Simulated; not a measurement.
Consider the energy of the reaction as written. Reaction: 4 cell B + 4 Si (diamond) + 2 O2 (gas) → cell A. Negative: the products are lower in energy.

Cell A: a slab of MoSi2 (I4/mmm) cut along (001), 44 atoms, square cell of 6.43 Å (41.4 Å²), symmetry Pmm2 within 0.02 Å, 14.3 Å thick under 13 Å of vacuum, in-plane vectors held at the crystal's; planes from bottom to top: Si4 | Mo4 | Si4 × 2 | Mo4 | Si4 × 2 | Mo4 | Si4 | O4 | Si4, its two faces unlike (dipole correction applied); the three Si–Mo–Si layers are complete, and above them lie flat Si–O chains that are not bonded to the slab, each O bound to 2 Si at 1.75 Å; spin state with PBE: run without spin, k-point mesh 4×4×1.
```
CELL_PARAMETERS angstrom
      6.43367     0.00000     0.00000
      0.00000     6.43367     0.00000
      0.00000     0.00000    27.52342
ATOMIC_POSITIONS crystal
  Si 0.00000 0.00000 0.27549
  Si 0.00000 0.00000 0.36710
  Si 0.25000 0.25000 0.41482
  Mo 0.25000 0.25000 0.32046
  Si 0.25000 0.25000 0.50999
  Si 0.00000 0.00000 0.55764
  Si 0.00000 0.00000 0.64929
  Mo 0.00000 0.00000 0.46245
  Mo 0.25000 0.25000 0.60441
  Si 0.00000 0.50000 0.27549
  Si 0.00000 0.50000 0.36710
  Si 0.25000 0.75000 0.41482
  Mo 0.25000 0.75000 0.32046
  Si 0.25000 0.75000 0.50999
  Si 0.00000 0.50000 0.55764
  Si 0.00000 0.50000 0.64929
  Mo 0.00000 0.50000 0.46245
  Mo 0.25000 0.75000 0.60441
  Si 0.50000 0.00000 0.27549
  Si 0.50000 0.00000 0.36710
  Si 0.75000 0.25000 0.41482
  Mo 0.75000 0.25000 0.32046
  Si 0.75000 0.25000 0.50999
  Si 0.50000 0.00000 0.55764
  Si 0.50000 0.00000 0.64929
  Mo 0.50000 0.00000 0.46245
  Mo 0.75000 0.25000 0.60441
  Si 0.50000 0.50000 0.27549
  Si 0.50000 0.50000 0.36710
  Si 0.75000 0.75000 0.41482
  Mo 0.75000 0.75000 0.32046
  Si 0.75000 0.75000 0.50999
  Si 0.50000 0.50000 0.55764
  Si 0.50000 0.50000 0.64929
  Mo 0.50000 0.50000 0.46245
  Mo 0.75000 0.75000 0.60441
  O  0.25000 0.00000 0.77050
  O  0.25000 0.50000 0.77050
  O  0.75000 0.00000 0.77050
  O  0.75000 0.50000 0.77050
  Si 0.25000 0.25000 0.79529
  Si 0.25000 0.75000 0.79529
  Si 0.75000 0.25000 0.79529
  Si 0.75000 0.75000 0.79529
```

Cell B: a slab of MoSi2 (I4/mmm) cut along (001), 9 atoms, square cell of 3.22 Å (10.3 Å²), symmetry P4/mmm within 0.02 Å, 10.3 Å thick under 16 Å of vacuum, in-plane vectors held at the crystal's; planes from bottom to top: (Si | Mo | Si) × 3; all atoms within 0.5 Å of the crystal's sites, in a cell too small to show a reconstruction; spin state with PBE: run without spin, k-point mesh 9×9×1.
```yaml
crystal:
  lattice:
    - [3.21684, 0.00000, 0.00000]
    - [0.00000, 3.21684, 0.00000]
    - [0.00000, 0.00000, 26.46566]
  atoms:
    - { symbol: Si, position: [0.00000, 0.00000, 0.30628] }
    - { symbol: Si, position: [0.00000, 0.00000, 0.40104] }
    - { symbol: Si, position: [0.50000, 0.50000, 0.45054] }
    - { symbol: Mo, position: [0.50000, 0.50000, 0.35227] }
    - { symbol: Si, position: [0.50000, 0.50000, 0.54946] }
    - { symbol: Si, position: [0.00000, 0.00000, 0.59896] }
    - { symbol: Si, position: [0.00000, 0.00000, 0.69372] }
    - { symbol: Mo, position: [0.00000, 0.00000, 0.50000] }
    - { symbol: Mo, position: [0.50000, 0.50000, 0.64773] }
```

Reference: Si (diamond, Fd-3m), 2 atoms in the cell, k-point mesh 10×10×10 on the run's own vectors. Conventional cell: a = 5.470 Å, b = 5.470 Å, c = 5.470 Å, α = 90.00°, β = 90.00°, γ = 90.00°.

Reference: an isolated O2 molecule (triplet) in a box of 11 × 11 × 13 Å.

All numbers come from an electronic-structure code, plane waves with PAW, its PAW set soft_1, cutoff 420 eV, 500 eV for r2SCAN. The structures are at rest with PBE, within the held lattices; other levels are single points on them. Neutral cells; Fermi-Dirac smearing of at most 0.05 eV in the solids, energies taken to zero width. The lattices are those relaxed with PBE, so at other levels the solids can be strained, which adds to the spread. Larger cells are relaxed on a coarser mesh till forces fall under 0.03 eV/Å, which some starts already meet. A dispersion term (D3(BJ), or D4 for r2SCAN) was computed beside these levels and is taken off wherever the name lacks it. Space groups of crystals are read within 0.01 Å. No zero-point or thermal terms. Cells are local rest points, mostly with their start's symmetry. No Hubbard U is applied. No correction for cell size. The cells' k-point meshes differ in density, so the last digit is unsettled. Cell A has symmetry Pmm2 within 0.02 Å and got no random move, so less symmetric positions, which may lie lower, weren't tried.

### Question
Estimate the value that PBE returns for this input.

### Answer
-7.12 eV, for 4 cell B + 4 Si (diamond) + 2 O2 (gas) → cell A.

### Question
How does the value move with the functional?

### Answer
| Functional | value (eV) | less PBE |
|---|---|---|
| r2SCAN | -6.97 | 0.15 |

The levels shown span 0.15 eV, from PBE (-7.12) to r2SCAN (-6.97).
